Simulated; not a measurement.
GaSb (F-43m) (unnamed code without spin-orbit coupling). The PBE cell:

```cif
data_GaSb
_chemical_formula_sum 'Ga1 Sb1'
_space_group_name_H-M_alt 'P 1'
_space_group_IT_number 1
_cell_length_a 4.39435
_cell_length_b 4.39435
_cell_length_c 4.39435
_cell_angle_alpha 60.000
_cell_angle_beta 60.000
_cell_angle_gamma 60.000
loop_
_space_group_symop_operation_xyz
  'x, y, z'
loop_
_atom_site_label
_atom_site_type_symbol
_atom_site_fract_x
_atom_site_fract_y
_atom_site_fract_z
_atom_site_occupancy
Ga1 Ga 0.00000 0.00000 0.00000 1
Sb1 Sb 0.75000 0.75000 0.75000 1
```

PBE resolves no band gap here. What does HSE06 give on the smaller cell relaxed with PBEsol (57.1 Å³ against 60.0 Å³)?

HSE06: band gap 0.85 eV, electron mass 0.048 mₑ (cell relaxed with PBEsol). If the better level is right, the cheaper fails in kind, and carrier masses and densities can't be taken from it.

The comparison is between levels of theory, not with measurement, and each level has its own cell: part of the gap's opening comes from the smaller volume, not from the functional. Without spin-orbit coupling the gaps of crystals with these elements can be far off.
